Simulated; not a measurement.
A computed series for Os: alloy series

Base system: Os in the hcp (Mg type) structure (space group P6_3/mmc, No. 194; a = 2.729 Å, c = 4.306 Å).

The other end (x = 1) is Fe in the hcp (Mg type) structure (space group P6_3/mmc, No. 194; non-magnetic; a model cell, its experimental status unchecked): 9.81 Å³/atom, gap zero; this end may not be an ambient phase.

Fe replaces a fraction x of Os; each row is one arrangement (x, atoms in the cell, starting space group or random), fully relaxed.

Levels (PAW): PBEsol (420 eV, no spin-orbit coupling); r2SCAN (500 eV, no SOC).

Pressures by level, all at the geometries relaxed with PBEsol:

```
case                            PBEsol   r2SCAN
-----------------------------  -------  -------
base                           0.0 GPa  3.8 GPa
x(Fe) = 0.25, 8 atoms, C2      0.0 GPa  3.5 GPa
x(Fe) = 0.333, 6 atoms, P-62m  0.0 GPa  3.3 GPa
```

Single points use the geometry relaxed with PBEsol. Their cutoffs differ, which shifts pressures a little. Each cell is one ordered arrangement of few atoms, which overstates ordering effects compared with a random alloy. Whether these cells are dynamically stable was not tested. In the PBEsol relaxations, seeded moments were not kept for x(Fe) = 0.25, 8 atoms, C2, Os → Fe and x(Fe) = 0.333, 6 atoms, P-62m. All final runs are without spin polarisation, and magnetic states were not tried with r2SCAN, which could change its pressures for the cells with Fe. Hcp is not the structure that Fe has at room temperature and ambient pressure.
